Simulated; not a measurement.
Start from SnS2 in the 2H-MoS2 type structure (space group P6_3/mmc, No. 194; a = 3.589 Å, c = 11.889 Å; a hypothetical phase, not in the database extracts checked; layered, stacked along the Cartesian z axis). Axes: x lies along a and z along c of the hexagonal cell.

Calculations: PBE-D3(BJ)/PAW, no SOC, earlier PAW set.

For the base:

```
Quantity                         Value
-----------------------------  -------
Band gap                          zero
Pressure                       0.0 GPa
Shortest interatomic distance  2.626 Å
```

Perturbation: strain tensor (xx, yy, zz, yz, xz, xy) = (+0.56, −0.40, −2.08, +0.01, +1.62, −0.77) %; the atoms relax in the strained cell, where they leave the base's trigonal-prismatic coordination of Sn for an octahedral one.

Q: Estimate the effect on the band gap.

A: The band gap becomes 1.27 eV (base: zero).

Q: Predict the new energy relative to the base.

A: The energy shrinks by 0.265 eV/atom.

Q: Estimate the effect on the pressure.

A: The pressure (mean of the normal stresses, compression positive) goes from zero to 2.7 GPa.

Q: Predict the new shortest interatomic distance.

A: The shortest interatomic distance drops by 0.0702 Å (2.626 Å → 2.555 Å).

No phonon test of stability was made. All final runs are without spin polarisation. Under strain tensor (xx, yy, zz, yz, xz, xy) = (+0.56, −0.40, −2.08, +0.01, +1.62, −0.77) % the cell ends below the base's energy because the sulfur layers slid and Sn became octahedrally coordinated. The changes above are therefore mainly those of a change of structure, not an elastic response to the strain. Whether the unstrained base is a local minimum is left open. A zero or small gap of SnS2 can be the functional's error rather than a property of the material.
